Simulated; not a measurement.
Input:

```
CELL_PARAMETERS angstrom
      3.64634     0.00000     0.00000
     -1.82317     3.15782     0.00000
      0.00000     0.00000    24.22728
ATOMIC_POSITIONS crystal
  Te 0.66667 0.33333 0.50000
  Sn 0.66667 0.33333 0.00000
  Te 0.33333 0.66667 0.75503
  Te 0.33333 0.66667 0.24497
  S  0.66667 0.33333 0.68442
  S  0.66667 0.33333 0.17430
  S  0.33333 0.66667 0.42937
  S  0.33333 0.66667 0.93345
  S  0.33333 0.66667 0.57063
  S  0.33333 0.66667 0.06655
  S  0.66667 0.33333 0.82570
  S  0.66667 0.33333 0.31558
```

No spin polarisation.

The values are results of plane-wave PAW DFT at the PBE-D3(BJ) level (unnamed code 420 eV), spin-orbit coupling left out, not measurements. Settings: 10×10×2 k-points, 0.05 eV Fermi–Dirac smearing.

Question: Predict the band gap and gap character.

Answer: 
* **Band gap**: 0.29 eV
* **Gap character (in this cell's own zone, which can be folded)**: indirect, K–Γ (80 % along) → K

Each cell is one ordered arrangement of few atoms, which overstates ordering effects compared with a random alloy. Spin-orbit coupling, missing from the scalar runs, can matter with Te. Whether these cells are dynamically stable was not tested. The cell is hypothetical: it was made from SnS2 in a P6_3/mmc structure with trigonal-prismatic layers, not the octahedral layers of real SnS2, by this change: x(Te) = 0.75, 12 atoms, P-6m2. The zero or small gap of SnTe3S8 can change with the level of theory.
